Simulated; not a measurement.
Step 1 of the relaxation of Ag interstitial in zinc-blende CdS, charge +1: positions (Å) and forces (eV/Å). Calculation: PBE, PAW (plane waves to 420 eV). 2×2×2 shifted k-points, no spin polarisation. The relaxation began from host sites, with small random moves. Other starts of this defect can end lower.

```
65
Lattice="11.8530 0.0000 0.0000 0.0000 0.0000 -11.8530 0.0000 11.8530 0.0000" Properties=species:S:1:pos:R:3:forces:R:3 pbc="T T T"
Cd     0.0051    -0.0062    -0.0041   -0.0368   -0.0375    0.0419
Cd    -0.0009     2.9545    -2.9652   -0.0231    0.0099   -0.0056
Cd     2.9550     2.9612    -0.0030   -0.0504    0.0190    0.0361
Cd     2.9579    -0.0012    -2.9561   -0.0345   -0.0409   -0.0584
S      1.4774     4.4393    -1.4873    0.0932    0.0137   -0.0553
S      1.4739     1.4861    -4.4439    0.1991    0.0643   -0.1249
S      4.4451     1.4883    -1.4756   -0.0593   -0.1407    0.0160
S      4.4725     4.4068    -4.4076   -0.4091    0.4885   -0.0188
Cd    -0.0017     5.9211    -0.0070    0.0040    0.0660    0.0072
Cd     0.0080     8.8885    -2.9672   -0.0395   -0.0143    0.0532
Cd     2.9661     8.8821     0.0038   -0.0960    0.0451   -0.0182
Cd     2.9603     5.9336    -2.9679   -0.2467    0.1716    0.2420
S      1.4734    10.3680    -1.4803    0.0984   -0.0005   -0.0035
S      1.4835     7.4017    -4.4509    0.0406   -0.0411   -0.0064
S      4.4364     7.4086    -1.4846    0.0639   -0.0643   -0.0583
S      4.4463    10.3714    -4.4537    0.0854    0.1197   -0.0507
Cd    -0.0078     0.0044    -5.9278    0.0622    0.0205   -0.0018
Cd    -0.0084     2.9661    -8.8910    0.0185    0.0216   -0.0264
Cd     2.9910     2.9586    -5.9795   -1.1096    0.2161    0.4368
Cd     2.9589    -0.0079    -8.8902   -0.2401   -0.2003   -0.2271
S      1.4785     4.4495    -7.4011    0.1123   -0.0799   -0.0434
S      1.4787     1.4787   -10.3634    0.0768    0.0416    0.0326
S      4.4187     1.4902    -7.3548    0.0993   -0.4371   -0.6074
S      4.4384     4.4460   -10.3775    0.0711   -0.0591    0.1107
Cd     0.0046     5.9189    -5.9281   -0.0807    0.0292    0.0432
Cd    -0.0047     8.8821    -8.8906    0.0367    0.0596   -0.0563
Cd     2.9608     8.8825    -5.9313    0.0297    0.0328    0.0250
Cd     2.9578     5.9255    -8.8968   -0.0516    0.0464   -0.0299
S      1.4887    10.3731    -7.4028   -0.0268    0.0385   -0.0145
S      1.4774     7.4100   -10.3791    0.0181   -0.0379    0.0437
S      4.4403     7.4023    -7.4133    0.1108   -0.1309    0.1174
S      4.4415    10.3794   -10.3737    0.0216    0.0181    0.0871
Cd     5.9192    -0.0002     0.0053    0.1033    0.0102   -0.0014
Cd     5.8948     2.9143    -2.9490    0.2811    0.0963    0.8597
Cd     8.8871     2.9699    -0.0054    0.0015   -0.0007    0.0227
Cd     8.8867    -0.0040    -2.9707    0.2596   -0.1813    0.2822
S      7.4082     4.4520    -1.4871   -0.1325   -0.1624   -0.1195
S      7.3801     1.4667    -4.4958    0.4856   -0.2664    0.5807
S     10.3739     1.4826    -1.4730   -0.1324   -0.0198   -0.1238
S     10.3700     4.4363    -4.4473   -0.1792   -0.0666   -0.1128
Cd     5.9256     5.9340    -0.0049    0.0341    0.0040    0.0206
Cd     5.9240     8.8819    -2.9670   -0.0471    0.0679    0.0026
Cd     8.8880     8.8983     0.0023    0.0747   -0.0393    0.0375
Cd     8.8945     5.9236    -2.9562    0.0826    0.0251    0.0044
S      7.4088    10.3629    -1.4846   -0.0718    0.1369   -0.0776
S      7.4078     7.4082    -4.4539    0.0978    0.0260    0.1710
S     10.3741     7.4148    -1.4762   -0.0346   -0.0120   -0.0629
S     10.3746    10.3789    -4.4486   -0.1050   -0.0208   -0.0214
Cd     5.9677    -0.0123    -5.9684   -0.2774   -0.8851    0.1142
Cd     5.8937     2.9903    -8.8474    0.1173   -0.0914   -0.9208
Cd     8.8486     2.9729    -5.9691    1.1329   -0.0101    0.1391
Cd     8.8927    -0.0070    -8.8849    0.0154    0.0158   -0.0776
S      7.4286     4.5012    -7.4091   -0.0969    0.0011   -0.2162
S      7.4153     1.4844   -10.3667   -0.2144    0.1325    0.2022
S     10.3663     1.4863    -7.4139   -0.1082    0.0502    0.0860
S     10.3670     4.4527   -10.3712   -0.0331   -0.0491    0.0524
Cd     5.9649     5.9593    -5.8940   -0.3163    0.6411   -0.0879
Cd     5.9196     8.8951    -8.8873   -0.0189   -0.0578   -0.0528
Cd     8.8867     8.8831    -5.9212    0.1113    0.0242   -0.0340
Cd     8.8903     5.9213    -8.8824    0.3593    0.3883   -0.4248
S      7.4062    10.3626    -7.4084    0.0603    0.0087   -0.0591
S      7.4084     7.4092   -10.3624   -0.0363   -0.0395    0.0172
S     10.3719     7.4039    -7.4161   -0.0551   -0.0290    0.1142
S     10.3689    10.3774   -10.3651    0.0210   -0.0279   -0.0099
Ag     5.9662     2.9956    -5.8953   -0.1162    0.0935   -0.1900
```

The cell's energy here lies 0.56 eV above the relaxed end, reached after 4 steps.
